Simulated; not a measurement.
**What electrons 1.5×10^21 cm⁻³ does to ZnS**

Base system: ZnS in the zinc blende structure (space group F-43m, No. 216; a = 5.357 Å).

Modification: 0.0576 electrons added to each cell, a density of 1.5×10^21 cm⁻³, with a uniform compensating background at fixed cell and a 300 K Fermi–Dirac width.

Level of theory: DFT with PBEsol, PAW potentials and a 420 eV plane-wave cutoff, scalar-relativistic without spin-orbit coupling. k-mesh 24×24×24 (Γ-centred); smearing 0.0259 eV (Fermi–Dirac).

* **Gap between the host's bands**: 2.06 eV (base 2.09 eV)
* **Gap character**: direct at Γ (base direct at Γ)
* **Valley order (the lowest conduction-band minima on the path, energy above the VBM, named in the base's zone)**: Γ 2.06 eV; X along ⟨100⟩ 3.13 eV; L along ⟨111⟩ 3.21 eV (base Γ 2.09 eV; X along ⟨100⟩ 3.17 eV; L along ⟨111⟩ 3.24 eV)
* **Fermi level relative to the doped band's edge (positive inside the band; to 0.05 eV)**: +1.20 eV

Final structure:

```
CELL_PARAMETERS angstrom
      0.00000     2.67833     2.67833
      2.67833     0.00000     2.67833
      2.67833     2.67833     0.00000
ATOMIC_POSITIONS crystal
  S  0.75000 0.75000 0.75000
  Zn 0.00000 0.00000 0.00000
```
Cell charge -0.057639.

Cost of the whole job for the changed cell (relaxation, final SCF and bands): around 50 core-seconds (rough).

Carriers are added with a uniform compensating background; total energy and stress of such cells depend on the potential's zero and are not compared; many-body gap narrowing is missing at this level. Whether these cells are dynamically stable was not tested.
